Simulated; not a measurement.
Start of a relaxation of SrTiO3/KTaO3 cubic perovskite (001) superlattice K4Sr4Ta3Ti5O24 on SrTiO3, with like interfaces (untilted and non-polar, as the cell's symmetry holds it, where a distortion can lie lower):

```xyz
40
Lattice="3.9365 0.0000 0.0000 0.0000 3.9365 0.0000 0.0000 0.0000 32.0268" Properties=species:S:1:pos:R:3 pbc="T T T"
Sr     0.0000     0.0000     1.9682
O      1.9682     1.9682     1.9682
Ti     1.9682     1.9682     3.9365
O      1.9682     0.0000     3.9365
O      0.0000     1.9682     3.9365
Sr     0.0000     0.0000     5.9047
O      1.9682     1.9682     5.9047
Ti     1.9682     1.9682     7.8730
O      1.9682     0.0000     7.8730
O      0.0000     1.9682     7.8730
Sr     0.0000     0.0000     9.8412
O      1.9682     1.9682     9.8412
Ti     1.9682     1.9682    11.8094
O      1.9682     0.0000    11.8094
O      0.0000     1.9682    11.8094
Sr     0.0000     0.0000    13.7777
O      1.9682     1.9682    13.7777
Ti     1.9682     1.9682    15.7459
O      1.9682     0.0000    15.7459
O      0.0000     1.9682    15.7459
K      0.0000     0.0000    17.7523
O      1.9682     1.9682    17.7523
Ta     1.9682     1.9682    19.7970
O      1.9682     0.0000    19.7970
O      0.0000     1.9682    19.7970
K      0.0000     0.0000    21.8417
O      1.9682     1.9682    21.8417
Ta     1.9682     1.9682    23.8864
O      1.9682     0.0000    23.8864
O      0.0000     1.9682    23.8864
K      0.0000     0.0000    25.9310
O      1.9682     1.9682    25.9310
Ta     1.9682     1.9682    27.9757
O      1.9682     0.0000    27.9757
O      0.0000     1.9682    27.9757
K      0.0000     0.0000    30.0204
O      1.9682     1.9682    30.0204
Ti     1.9682     1.9682     0.0000
O      1.9682     0.0000     0.0000
O      0.0000     1.9682     0.0000
```

The numbers are results of PBE (plane waves to 420 eV, PAW), not measurements. Spin–orbit coupling is left out; the runs are not spin-polarised. Its k-point mesh 9×9×1, Fermi–Dirac width 0.05 eV.

Held fixed: cell quantities a, b, angles; free forces relaxed under 0.02 eV/Å.

### Question
What does it relax into, and how much energy is released?

### Answer
The energy falls by 0.323 eV, and the end has space group P4/mmm, which the start had and the run cannot lower.

```xyz
40
Lattice="3.9365 0.0000 0.0000 0.0000 3.9365 0.0000 0.0000 0.0000 31.9808" Properties=species:S:1:pos:R:3 pbc="T T T"
Sr     0.0000     0.0000     1.8659
O      1.9682     1.9682     1.9842
Ti     1.9682     1.9682     3.8674
O      1.9682     0.0000     3.9505
O      0.0000     1.9682     3.9505
Sr     0.0000     0.0000     5.8675
O      1.9682     1.9682     5.9089
Ti     1.9682     1.9682     7.8616
O      1.9682     0.0000     7.8616
O      0.0000     1.9682     7.8616
Sr     0.0000     0.0000     9.8558
O      1.9682     1.9682     9.8144
Ti     1.9682     1.9682    11.8559
O      1.9682     0.0000    11.7728
O      0.0000     1.9682    11.7728
Sr     0.0000     0.0000    13.8574
O      1.9682     1.9682    13.7391
Ti     1.9682     1.9682    15.8528
O      1.9682     0.0000    15.6667
O      0.0000     1.9682    15.6667
K      0.0000     0.0000    17.7178
O      1.9682     1.9682    17.7678
Ta     1.9682     1.9682    19.7920
O      1.9682     0.0000    19.7912
O      0.0000     1.9682    19.7912
K      0.0000     0.0000    21.8205
O      1.9682     1.9682    21.8237
Ta     1.9682     1.9682    23.8521
O      1.9682     0.0000    23.8521
O      0.0000     1.9682    23.8521
K      0.0000     0.0000    25.8837
O      1.9682     1.9682    25.8804
Ta     1.9682     1.9682    27.9122
O      1.9682     0.0000    27.9129
O      0.0000     1.9682    27.9129
K      0.0000     0.0000    29.9864
O      1.9682     1.9682    29.9364
Ti     1.9682     1.9682    -0.1295
O      1.9682     0.0000     0.0566
O      0.0000     1.9682     0.0566
```
